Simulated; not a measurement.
**Worked example: self-consistent single point of BiTeBr (P3m1, 3 atoms in the cell) in the unnamed code**

Computed with PBEsol, default PAW files made with PBE (plane waves; the unnamed code).

Input:

Unnamed-code input:
```yaml
# BiTeBr
crystal:
  lattice:
    - [4.296701, 0.000000, 0.000000]
    - [-2.148351, 3.721052, 0.000000]
    - [0.000000, 0.000000, 6.787347]
  atoms:
    - { symbol: Bi, position_ang: [0.000000, 0.000000, 0.091745] }
    - { symbol: Te, position_ang: [-0.000002, 2.480703, 1.771022] }
    - { symbol: Br, position_ang: [2.148352, 1.240349, 4.974582] }
basis:
  ecutwfc: 420.0
kpoints:
  mp_grid: { grid: [7, 7, 4] }
hamiltonian:
  xc: pbesol
  pseudopotentials: { kind: paw }
scf:
  occupations: { method: fermi_dirac, width: 0.01 }
output:
  forces: true
  eigenvalues: true
  stress: true
```

Log, with long lists cut:

```
WARN the atoms were moved onto the symmetric positions of the space group found under crystal.symmetry.tolerance 1.0e-5 (fractional …
WARN dft: RAYON_NUM_THREADS=1 ignored (pool sized by the plan → 1); use --threads N
Pseudopotentials: kind: paw
Pseudopotential: Bi, paw, valence charge 15
Pseudopotential: Te, paw, valence charge 16
Pseudopotential: Br, paw, valence charge 7
Crystal: 3 atoms, lattice volume = 108.518 Å³
Basis set: ecut = 420 eV, 2117 PW (Γ), exchange–correlation on 60×60×96 points (8 copies of the dense FFT grid, shifted against one another)
Bands: 23, of which v1, the nominal top of the filled ones, is band 19 counted from 1 (18 counted from 0)
Symmetry: 6 space group operations
Space group: P3m1 (ITA 156), of the structure as read, at distance tolerance 4.8e-5 Å
k-points: 28 of 196 (time reversal used)
PAW frozen core: Bi, regenerated for the run's functional, and the local potential with it
PAW frozen core: Te, regenerated for the run's functional, and the local potential with it
PAW frozen core: Br, regenerated for the run's functional, and the local potential with it
Initial density: superposition of atomic densities (neutral atoms: chi_scale 0, normalization atom), corrected by the library's trained network
Initial wavefunctions: pseudopotential atomic-orbital guess
Eigensolver: davidson
Functional: x = pbesol(κ = 0.804, μ = 0.12345679012345678), c = pbesol(β = 0.046)
SCF iter   1: F=—  HF=-21881.378484 eV  |F-HF|=—  |Δ(HF+E_count)|=         —  Δρ=1.91e-3  dr2=7.62e-3  ethr=1.77e-3  ⟨swp⟩=7.8  Hψ=3406  notcnv=0
all-band conjugate gradients solve this SCF's bands
preconditioner: auto → Resta (q_TF=auto, 2.291 Å⁻¹)
SCF iter   2: F=—  HF=-21881.375153 eV  |F-HF|=—  |Δ(HF+E_count)|=   3.33e-3  Δρ=9.82e-4  dr2=9.90e-4  ethr=2.01e-5  ⟨swp⟩=3.1  Hψ=1449  notcnv=0
SCF iter   3: F=—  HF=-21881.375326 eV  |F-HF|=—  |Δ(HF+E_count)|=   1.73e-4  Δρ=3.67e-4  dr2=1.64e-4  ethr=2.61e-6  ⟨swp⟩=2.6  Hψ=1237  notcnv=0
SCF iter   4: F=—  HF=-21881.375429 eV  |F-HF|=—  |Δ(HF+E_count)|=   1.03e-4  Δρ=1.15e-4  dr2=2.28e-5  ethr=4.32e-7  ⟨swp⟩=2.0  Hψ=904  notcnv=0
SCF iter   5: F=—  HF=-21881.375462 eV  |F-HF|=—  |Δ(HF+E_count)|=   3.30e-5  Δρ=2.31e-5  dr2=9.00e-7  ethr=5.99e-8  ⟨swp⟩=2.0  Hψ=897  notcnv=0
SCF iter   6: F=—  HF=-21881.375464 eV  |F-HF|=—  |Δ(HF+E_count)|=   1.92e-6  Δρ=9.18e-6  dr2=1.71e-7  ethr=2.63e-10  ⟨swp⟩=8.0  Hψ=3551  notcnv=0
SCF iter   7: F=-21881.375464 eV  HF=-21881.375464 eV  |F-HF|=2.90e-8  |Δ(HF+E_count)|=   2.43e-7  Δρ=2.80e-6  dr2=1.78e-8  ethr=2.63e-10  ⟨swp⟩=6.0  Hψ=2785  notcnv=0
SCF 1 converged in 7 iterations: F = -21881.375464 eV  dr2 = 1.78e-8
SCF converged after 7 iterations
Free energy (F): -21881.375464 eV
Harris-Foulkes:  -21881.375464 eV  (|F-HF|=2.90e-8)
Internal energy: -21881.375464 eV  (E = F + TS)
E sigma→0 (E₀):  -21881.375464 eV
Fermi energy:    6.171317 eV
--- Per-component energies (eV) ---
  E_band       = -463.811360
  E_kinetic    = 614.545633
  E_local      = -3817.400817  (includes V_loc(G=0)·N_el)
  E_nonlocal   = 326.184829
  E_hartree    = 1721.612534
  E_xc         = -534.884435
  E_vxc        = -351.566386  (∫ρ·V_xc dr)
  E_paw        = -17296.586649  (= ΣΔE_a)
  E_vpaw       = -678.802910  (= ΣTr[D̂ρ^β])
  E_aug_tail   = -0.000622  (compensation charges beyond the density's cutoff)
  E_ewald      = -2895.402775
  E_core_change = 0.556838  (= ΣΔE_core)
  E_smearing   = -0.000000  (= −TS)
  E_closure    = 0.000000  (closes the sum)
  Σ components = -21881.375464   (vs F -21881.375464, Δ=0.00e0)
--- Forces (eV/Å), atoms counted from 1 ---
  atom   1  Bi    -0.00000000    -0.00000000    -0.51537998
  atom   2  Te    -0.00000000    -0.00000000     0.32330550
  atom   3  Br     0.00000000     0.00000000     0.19210088
  max |Σ_I F_I| component: 2.64e-5 eV/Å
--- Stress (GPa, compression-positive) ---
       -0.482474      -0.000000      -0.000000
        0.000000      -0.482474       0.000000
       -0.000000       0.000000      -0.309052
  P = ⅓ Tr σ = -0.4247 GPa (-4.247 kbar)
  The stress holds the Pulay correction. Without it, at fixed plane waves, as pw.x and ABINIT print it: P = -0.4468 GPa
--- Band table (eV; the first three rows and the last of 28) ---
  k-point 0: bands = ["-30.3282", "-30.3282", "-30.3050", "-30.3050", "-30.2944", "-16.9039", "-16.9039", "-16.8938", "-16.8882", "-16.8882", "-8.6636", "-6.4422", "-2.6572", "3.7376", "3.9535", "3.9535", "4.9023", "4.9023", "4.9041", "7.0993", [...]
  k-point 1: bands = ["-30.3282", "-30.3282", "-30.3050", "-30.3050", "-30.2944", "-16.9039", "-16.9039", "-16.8938", "-16.8881", "-16.8881", "-8.6474", "-6.4969", "-2.5594", "3.4109", "3.9385", "3.9385", "4.9492", "4.9492", "5.2592", "6.9513", [...]
  k-point 2: bands = ["-30.3282", "-30.3282", "-30.3050", "-30.3050", "-30.2944", "-16.9039", "-16.9039", "-16.8937", "-16.8881", "-16.8881", "-8.6307", "-6.5507", "-2.4604", "3.1613", "3.9244", "3.9244", "4.9966", "4.9966", "5.5728", "6.7687", [...]
  k-point 27: bands = ["-30.3276", "-30.3271", "-30.3053", "-30.3052", "-30.2935", "-16.9118", "-16.9022", "-16.8896", "-16.8865", "-16.8820", "-8.2524", "-5.0145", "-4.1882", "1.6802", "1.9945", "2.4777", "4.3218", "4.6730", "5.1403", "7.9624", [...]
```

The run converged in 7 iterations.

The starting cell comes from a database of computed structures (which also holds hypothetical and non-ambient phases and stackings), without a prior relaxation at this level. Its lattice was rescaled by up to half a per cent. One atom was moved a little off its site on purpose. Spin-orbit coupling is off. The unnamed code's pressure includes its estimate of the finite-basis (Pulay) stress. Another mesh or the band path of this cell gives a smaller gap, so this value is not converged in the mesh.
